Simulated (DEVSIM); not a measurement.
System: TaN/Ta2O5/p-Ge capacitor, at 300 K.

```tsv
layer (left to right)	material	thickness (nm)	Na (cm⁻³)
1	Ta2O5	10.0	-
2	Ge	19000	1e15
```

Metal gate on the left, work function 4.4 eV. Fixed charge at the semiconductor interface 1e12 cm⁻² (in units of +e); no interface traps.

This is a model device: material constants are rounded textbook-type values typed into the input, and sizes, dopings and lifetimes were drawn at random. Values at 300 K.

```tsv
parameter	Ta2O5	Ge
gap (eV)	4.4	0.664
affinity (eV)	3.3	4
permittivity	24	16
Nc (cm⁻³)	-	1.04e19
Nv (cm⁻³)	-	6e18
```

Model (solved in DEVSIM): 1D Poisson equation in equilibrium, Boltzmann statistics, complete ionisation; no quantum confinement or tunnelling. Metal contacts follow the ideal Schottky-Mott rule: no Fermi-level pinning, no interface dipoles.

The Ta2O5 thickness was swept, all else fixed.

| Ta2O5 thickness (μm) | flat-band voltage (V) | threshold voltage (band bending 2φF) (V) | minimum of the low-frequency capacitance (μF/cm²) | capacitance of the dielectric stack (μF/cm²) |
|---|---|---|---|---|
| 0.004 | -0.07 | 0.13 | 0.0354 | 5.31 |
| 0.0055 | -0.08 | (withheld) | 0.0344 | 3.86 |
| 0.007 | -0.09 | 0.11 | 0.0337 | 3.04 |
| 0.0085 | -0.10 | 0.10 | 0.0336 | 2.50 |
| 0.01 | -0.11 | 0.09 | 0.0341 | 2.13 |
| 0.012 | -0.13 | 0.08 | 0.0343 | 1.77 |

Fill in the missing entries.


- 0.0055, threshold voltage (band bending 2φF) (V): 0.12
